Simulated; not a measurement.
Consider SiC (space group Pnma, No. 62; a = 5.8141 Å, b = 3.1251 Å, c = 5.1891 Å).

Method: PBEsol, scalar-relativistic without spin-orbit coupling.

Base values:

| Quantity | Result |
|---|---|
| Gap between the host's bands | 2.49 eV |
| Gap character | indirect, Γ → U |

It is then changed as follows: electron doping at 2.0×10^21 cm⁻³ (0.189 per cell), with a uniform compensating background at fixed cell and a 300 K Fermi–Dirac width.

Problem. Predict the new gap between the host's bands, Fermi level from band edge and gap character.

Solution. The gap between the host's bands decreases by 0.02 eV, from 2.49 eV to 2.47 eV; the Fermi level relative to the doped band's edge (positive inside the band; to 0.05 eV) amounts to +0.40 eV; the gap character remains indirect, Γ → U.

Carriers are added with a uniform compensating background; total energy and stress of such cells depend on the potential's zero and are not compared. Relaxations keep the symmetry of their start, so a distortion to a lower symmetry or another phase is not found. The base is a generated model structure; SiC need not exist in this form. This is not the ambient-pressure structure of SiC.
